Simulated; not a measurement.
Starting geometry of a relaxation of a model of amorphous Ti$_{20}$Al$_{18}$C$_{12}$, as a machine-learned potential (CHGNet) left it. It is a model cell: composition and starting density were chosen by hand, and all elements were melted together.

```
Al9Ti10C6
1.0
    8.88062     0.00000     0.00000
    0.00000     8.88062     0.00000
    0.00000     0.00000     8.88062
Ti Al C
20 18 12
Cartesian
  1.62021   0.09674   6.63558
  7.49070   3.74095   1.06157
  7.85684   3.82081   4.14723
  0.97682   8.05214   0.45894
  0.21787   5.92342   2.31425
  7.10094   7.87984   1.19821
  8.57902   5.75325   8.08383
  4.57201   3.37285   1.05531
  2.03548   3.84181   3.29105
  6.16663   5.66744   2.79747
  7.70952   8.03828   4.16396
  8.71809   1.29474   2.20144
  2.36126   1.53303   0.79948
  1.81780   8.20419   3.42308
  2.80683   6.62911   7.69151
  0.76770   6.21457   5.22878
  3.26008   6.07521   1.77538
  0.07458   2.04304   8.15404
  1.91308   4.20251   0.07685
  5.60091   5.82446   8.73059
  4.05608   1.51093   7.55413
  6.62481   5.82438   5.78527
  6.27534   1.70004   2.81708
  4.28867   8.48819   0.66607
  5.06560   8.07606   3.27866
  6.13459   1.35289   5.52851
  4.09855   4.16110   6.90697
  0.88140   3.83901   6.30537
  3.75821   8.66219   5.31653
  3.65057   5.98161   4.73885
  0.01137   1.52962   5.11193
  3.65519   1.46271   3.02257
  6.33366   1.44600   8.87582
  2.79005   2.29817   5.35071
  6.89172   3.55241   7.12230
  5.48035   7.88711   7.05317
  4.89060   3.67862   4.02957
  7.94222   8.42012   7.17552
  5.12415   7.02115   1.59869
  2.71751   8.81365   8.40289
  2.02783   6.01801   3.50015
  3.80608   4.94497   8.77575
  0.00628   8.07281   2.42476
  7.82497   5.92251   4.14967
  1.43434   6.07555   0.50601
  0.18270   3.60928   2.40486
  8.11980   0.46305   0.13950
  0.76753   2.92675   1.26475
  0.71233   7.25128   7.08507
  7.39376   5.75438   0.99924
```

These are PBE, scalar-relativistic without spin-orbit coupling (plane waves to 420 eV, PAW) values and carry that method's errors. Sampling: one k-point at (1/4, 1/4, 1/4); Fermi-Dirac width 0.1 eV; no spin polarisation. One k-point is coarse where levels lie close to the Fermi energy, as here: forces can move by some tenths of an eV/Å on a denser mesh. The cell may change its volume, not its shape.

Cut-offs for bonds: Ti-Ti 3.78 Å, Ti-Al 3.48 Å, Ti-C 2.58 Å, Al-Al 3.00 Å, Al-C 2.34 Å, C-C 1.66 Å.

Question: What does the relaxation do?

Answer: The energy falls by 20 meV/atom in 9 steps, and the largest force component goes from 1.01 to 0.023 eV/Å. The run converged. The volume changes by +1.3 %, to 709.6 Å³ (the energy change holds a step of up to some meV/atom where a fresh plane-wave basis is taken at the new cell). Stress components of up to 2.8 GPa stay. Mean coordination at one set of cut-offs (metal atoms count anions alone where O, N, F or Cl are present): Ti 15.20 to 15.35, Al 9.72 to 9.67, C 6.08 to 6.08.

Question: Which 12 atoms move most, and how (Å, apart from the cell's own change and a common shift)?

Answer: 
| atom | dx | dy | dz |
|---|---|---|---|
| Al31 | 0.32 | 0.01 | -0.26 |
| Al26 | 0.21 | 0.06 | 0.20 |
| Al35 | -0.18 | 0.07 | 0.20 |
| Ti1 | -0.02 | 0.22 | 0.14 |
| Al24 | -0.01 | 0.16 | 0.16 |
| Al21 | -0.11 | 0.14 | 0.10 |
| Ti19 | 0.05 | -0.15 | -0.13 |
| Al36 | -0.10 | 0.13 | 0.09 |
| Al34 | 0.17 | 0.06 | 0.02 |
| Ti9 | -0.07 | -0.13 | -0.10 |
| Al37 | 0.05 | -0.05 | -0.16 |
| Ti13 | -0.16 | 0.01 | 0.01 |
